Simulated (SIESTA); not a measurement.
SIESTA 5.4.2, DFT, PBE, numerical atomic orbitals DZP, PseudoDojo PBE standard norm-conserving (rewritten from UPF to PSML): hcp Ti, atoms displaced, 2 atoms. Basis and mesh were picked for this test and aren't claimed converged.

```json
{
 "cell": "2.95, 2.95, 4.68 Å; 90, 90, 120°",
 "distance_to_the_nearest_atom": "2.85 to 2.85 Å",
 "task": "scf",
 "k mesh": "12×12×10",
 "PAO.BasisSize": "DZP",
 "PAO.EnergyShift": "0.01 Ry",
 "MeshCutoff": "300 Ry",
 "ElectronicTemperature": "1000 K",
 "MaxSCFIterations": "200",
 "SCF.Mixer.Method": "Pulay",
 "SCF.Mixer.Weight": "0.1",
 "SCF.Mixer.History": "6",
 "SCF.DM.Tolerance": "0.0001",
 "SolutionMethod": "diagon (default)",
 "Diag.Algorithm": "Divide-and-Conquer (default)",
 "SCF.Mix": "Hamiltonian (default)",
 "SCF.H.Tolerance": "0.001 eV (default)",
 "SCF.Mixer.Variant": "stable (default)",
 "k-points": "791",
 "basis_orbitals": "38",
 "electrons": "24",
 "real_space_mesh": "30×30×50"
}
```

It runs on a single node (AMD EPYC (Zen 5), 96 cores on 1 socket, no SMT, 12 L3 cache groups; 94 cores' worth of CPU time may be used).

Times are wall-clock medians of two to five runs, from launch to exit, with nothing else on the machine. Unless noted, each process is bound to its own block of adjacent cores. The build: conda-forge: Open MPI, OpenBLAS, ScaLAPACK, ELSI, no OpenMP; another build can shift the numbers. Scratch files lie in a memory file system.

The candidates, on 8 cores each, agree within 1.0 meV/atom in energy, 10 meV/Å in forces (largest component), 0.050 GPa in pressure:
A. 8 ranks, Diag.ParallelOverK = true
B. 2 ranks × 4 threads, Diag.ParallelOverK = true
C. 8 ranks, 2 BLAS threads, Diag.ParallelOverK = true
D. 1 rank × 8 threads, Diag.ParallelOverK = true (not read in this run)

Which of these settings finishes first?

A and C, at 3.1 s, level within 8 % or the scatter of repeats. At the other end D takes 5.5× as long.

| candidate | wall time | repeats | SCF iterations |
|---|---|---|---|
| A | 3.1 s | 3 runs within 1 % | 10 |
| C | 3.1 s | 3 runs within 1 % | 10 |
| B | 8.8 s | 2 runs within 1 % | 10 |
| D | 17 s | 2 runs within 1 % | 10 |

From the slowest to the fastest: The largest move is in solving for the density matrix (compute_dm): 12 s to 1.5 s. What the program resolved moves too: BlockSize from 39 to 5, ProcessorY from 1 to 2.
